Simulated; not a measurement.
# What uniaxial strain ε_yy = −5.05 % does to C

Base system: C in the diamond structure (space group Fd-3m, No. 227; a = 3.5716 Å). Axes: x, y, z lie along the cube axes.

Now apply this change: uniaxial strain ε_yy = −5.05 %, all other strain components held at zero; the atoms relax in the strained cell.

Computed with Kohn–Sham DFT with the PBE functional, run with PAW and 420 eV plane waves, no SOC, earlier PAW set. Γ-centred 16×16×16 mesh, Fermi–Dirac width 0.05 eV.

The volume per atom drops by 0.29 Å³ (5.70 Å³ → 5.41 Å³) and the space group goes from Fd-3m (No. 227) to I4_1/amd (No. 141). The shortest interatomic distance falls by 2.6 pm, from 154.7 pm to 152.1 pm and the energy rises by 50 meV/atom. The pressure (mean of the normal stresses, compression positive) goes from zero to 24.70 GPa and the band gap drops by 1.24 eV to 2.89 eV. The gap character is indirect, Γ → k = (3/8, 0, 3/8) in the run's primitive reciprocal basis and the electron mass goes from 1.7 mₑ along k, 0.29 mₑ across (off the special points) to 1.5 mₑ along k, 0.29 mₑ across (off the special points). The hole mass comes out as 0.58 mₑ along y, 0.25 mₑ across (at Γ) and the valence-band top at Γ (three highest levels, from the VBM) becomes 0.00, -0.76, -0.76 eV (base: 0.00, 0.00, 0.00 eV). The stress (xx, yy, zz, yz, xz, xy; compression positive) amounts to (8.72, 56.65, 8.72, 0.00, 0.00, 0.00) GPa.

Cost of the whole job for the changed cell (relaxation, final SCF and bands): roughly 16 core-seconds.

Effective masses come from finite differences of ±0.01 Å⁻¹. Along k means along the line from Γ to the band edge. Stability against distortions was not tested. k-point labels follow each cell's own Brillouin zone.
